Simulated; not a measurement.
Band offset of SrO/LiCl (110) on LiCl by the potential line-up, from a (110) superlattice of 12 layers of SrO and 4 of LiCl (both in the rock salt type), in-plane lattice that of LiCl; the cell holds Sr12O12Li4Cl4. Offsets are the edge of LiCl less that of SrO.

Methods: PBE (plane waves to 420 eV, PAW); HSE06 (plane waves to 420 eV, PAW). Geometries and values that name no level are of the first. Spin–orbit coupling is left out; PBE gaps are too small against experiment. Its k-point mesh 7×5×1, Fermi–Dirac width 0.01 eV. HSE06 ran on meshes of its own (6×4×5, 6×4×6); its edges and gaps are taken over the mesh and over extra points off it, mostly where PBE has its edges.

```json
[
 {"quantity (eV)": "valence edge over the bulk's mean potential (HSE06)", "SrO": "4.481", "LiCl": "-1.388"},
 {"quantity (eV)": "conduction edge over the same (HSE06)", "SrO": "9.248", "LiCl": "6.263"}
]
```

In the superlattice the mean electrostatic potential energy in LiCl lies +4.878 eV against that in SrO (PBE).

Question: Work out the offsets and the type of alignment.

Answer: Valence: -1.388 − (4.481) + (+4.878) = -0.99 eV. Conduction: 6.263 − (9.248) + (+4.878) = +1.89 eV. The junction is type I (straddling).
